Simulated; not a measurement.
Pair distribution function (Ga-Sb) of GaSb (zinc blende), cell Ga32Sb32, begun in the crystal structure, held near 4 GPa [in the run: it stayed crystalline; mean temperature 315 K (target 300 K); density 5.64 g/cm³; Γ point only, which a denser mesh shifts by -0.5 GPa in pressure and 0.04 eV/Å in forces], from MD at 315 K. Level of theory: PBE (plane waves, PAW). Volume per atom 28.20 Å³, mean pressure 3.9 GPa.

(r (Å), g(r)): (1.70, 0.00); (1.74, 0.00); (1.78, 0.00); (1.82, 0.00); (1.86, 0.00); (1.90, 0.00); (1.94, 0.00); (1.98, 0.00); (2.02, 0.00); (2.06, 0.00); (2.10, 0.00); (2.14, 0.00); (2.18, 0.00); (2.22, 0.00); (2.26, 0.00); (2.30, 0.00); (2.34, 0.00); (2.38, 0.00); (2.42, 0.01); (2.46, 0.23); (2.50, 1.72); (2.54, 5.63); (2.58, 10.6); (2.62, 14.5); (2.66, 13.4); (2.70, 9.88); (2.74, 5.23); (2.78, 2.19); (2.82, 0.72); (2.86, 0.18); (2.90, 0.04); (2.94, 0.02); (2.98, 0.00); (3.02, 0.00); (3.06, 0.00); (3.10, 0.00); (3.14, 0.00); (3.18, 0.00); (3.22, 0.00); (3.26, 0.00); (3.30, 0.00); (3.34, 0.00); (3.38, 0.00); (3.42, 0.00); (3.46, 0.00); (3.50, 0.00); (3.54, 0.00); (3.58, 0.00); (3.62, 0.00); (3.66, 0.00); (3.70, 0.00); (3.74, 0.00); (3.78, 0.00); (3.82, 0.00); (3.86, 0.00); (3.90, 0.00); (3.94, 0.00); (3.98, 0.00); (4.02, 0.00); (4.06, 0.00); (4.10, 0.00); (4.14, 0.00); (4.18, 0.00); (4.22, 0.00); (4.26, 0.00); (4.30, 0.00); (4.34, 0.01); (4.38, 0.00); (4.42, 0.02); (4.46, 0.03); (4.50, 0.05); (4.54, 0.10); (4.58, 0.13); (4.62, 0.22); (4.66, 0.36); (4.70, 0.63); (4.74, 1.06); (4.78, 1.58); (4.82, 2.09); (4.86, 2.74); (4.90, 3.47); (4.94, 4.01); (4.98, 4.63); (5.02, 4.87); (5.06, 4.92); (5.10, 4.70); (5.14, 4.25); (5.18, 3.69); (5.22, 2.92); (5.26, 2.23)

### Question
State where the first shell ends and the number of neighbours in it.

### Answer
g is nil from 3.0 to 4.3 Å, so any cut there serves; 4.0 Sb round each Ga and 4.0 Ga round each Sb in the shell, from n = 4πρ∫r²g(r)dr, with ρ the number density of the neighbouring species alone (half that of all atoms).
